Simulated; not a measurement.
Consider HfO₂ in the fluorite structure (space group Fm-3m, No. 225; a = 5.098 Å). Axes: x, y, z lie along the cube axes.

Level of theory: PBE (PAW; 420 eV plane waves; scalar-relativistic without spin-orbit coupling), earlier PAW set.

Modification: a free-standing slab of 3 layers (9 atoms, 3 a layer) is cut normal to [111], with 15 Å of vacuum and the in-plane cell held at bulk.

### Question
Estimate the effect on the change of the spacing d23 from its bulk value of 0.736 Å and excess energy per area of both faces.

### Answer
The change of the spacing d23 from its bulk value of 0.736 Å is -0.4 %; the excess energy per area of both faces (slab less bulk energy over the cell's area: twice a surface energy) amounts to 1.75 J/m².

The excess energy carries the mismatch between the slab's and the bulk's meshes. Stability against distortions was not tested. This is not the structure that HfO2 has at room temperature and ambient pressure.
